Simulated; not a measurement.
A structure of monoclinic HfO2 with two La and one O vacancy, 48 sites off equilibrium:

```xyz
47
Lattice="10.3230 0.0000 0.0000 0.0000 10.4240 0.0000 -0.8983 0.0000 5.2765" Properties=species:S:1:pos:R:3 pbc="T T T"
La     0.6211     2.4775     3.7853
Hf     0.8282     7.5899     3.7206
Hf     5.8748     2.5561     3.7851
Hf     5.8931     7.5813     3.7199
Hf     3.2641     2.9129     1.5214
Hf     3.4518     8.0526     1.5533
La     8.5645     2.7039     1.4599
Hf     8.6248     7.9672     1.6219
Hf     3.0185     5.0413     4.1890
Hf     2.9824    10.2628     4.1489
Hf     8.1138     5.0548     4.2476
Hf     8.2484     9.9991     4.2961
Hf     1.3095     0.1663     1.0628
Hf     1.2128     5.5223     1.0519
Hf     6.3925     0.0286     0.8454
Hf     6.3395     5.4271     1.1189
O     -0.3418     0.4963     4.3255
O     -0.3064     5.9201     4.2910
O      4.6047     1.0479     4.5476
O      4.6893     6.1480     4.4688
O      4.7167     4.1713     0.7419
O      4.6488     9.5365     0.7917
O      9.7588     4.6176     0.9262
O      9.7400     9.6098     0.9737
O      4.1420     3.4741     3.3376
O      4.2679     8.8141     3.4284
O      8.7781     3.1900     3.8257
O      9.3125     8.4197     3.5890
O      0.3779     1.8699     1.4546
O      0.1404     7.1106     1.7255
O      6.4034     1.5358     2.1374
O      5.1607     6.9491     1.8364
O      1.4826     4.0470     5.2749
O      1.4674     9.0668     5.1533
O      6.4493     3.9732     5.1621
O      6.5972     8.9329     5.2075
O      2.9020     1.3207     0.1675
O      2.8422     6.6096     0.0857
O      7.9334     1.1339    -0.2835
O      7.9289     6.5296     0.1642
O      2.5661     1.2055     2.6692
O      2.4131     6.5412     2.7452
O      7.5017     6.5677     2.7923
O      1.9080     4.1253     2.4969
O      1.8822     9.1534     2.5334
O      6.8128     4.1670     2.6231
O      7.1399     9.2828     2.5548
```

These are PBE (plane waves to 420 eV, PAW) values and carry that method's errors. No spin–orbit coupling. Its k-point mesh 2×2×4, Fermi–Dirac width 0.01 eV.

Problem. What forces act on the atoms (eV/Å, in the order given), and what is the pressure?

Solution. 
```tsv
atom	Fx	Fy	Fz
La1	0.104	0.138	0.222
Hf2	0.077	-0.002	0.106
Hf3	0.214	-0.079	0.171
Hf4	0.004	-0.024	0.151
Hf5	-0.136	0.146	-0.137
Hf6	-0.142	-0.032	-0.078
La7	0.100	0.087	-0.245
Hf8	-0.105	-0.089	-0.076
Hf9	-0.202	-0.196	-0.184
Hf10	-0.142	0.118	-0.137
Hf11	0.145	-0.066	-0.224
Hf12	0.120	0.172	0.108
Hf13	-0.139	0.217	0.228
Hf14	-0.103	-0.264	0.233
Hf15	0.135	-0.099	0.034
Hf16	0.120	0.058	0.186
O17	-0.078	-0.138	-0.154
O18	0.001	-0.007	-0.035
O19	-0.093	0.101	-0.046
O20	-0.052	0.000	0.008
O21	0.148	0.038	0.008
O22	0.086	0.078	0.034
O23	-0.040	-0.017	0.068
O24	0.025	0.109	-0.073
O25	0.174	-0.114	-0.029
O26	0.127	-0.148	-0.043
O27	-0.055	-0.095	-0.099
O28	0.006	0.003	0.008
O29	-0.026	0.011	0.001
O30	-0.069	0.184	0.008
O31	0.012	0.067	0.035
O32	-0.114	0.033	-0.033
O33	-0.050	-0.203	-0.099
O34	-0.122	-0.064	0.035
O35	-0.110	-0.140	0.115
O36	-0.062	-0.005	0.022
O37	0.102	-0.026	-0.214
O38	0.121	0.026	-0.013
O39	-0.001	0.207	0.103
O40	0.069	0.061	-0.101
O41	0.029	0.065	-0.040
O42	0.099	-0.004	0.014
O43	0.072	-0.094	-0.092
O44	-0.008	-0.069	0.098
O45	-0.147	0.030	0.072
O46	-0.068	-0.141	0.135
O47	-0.024	0.171	-0.049
```

Pressure: 8.71 GPa.
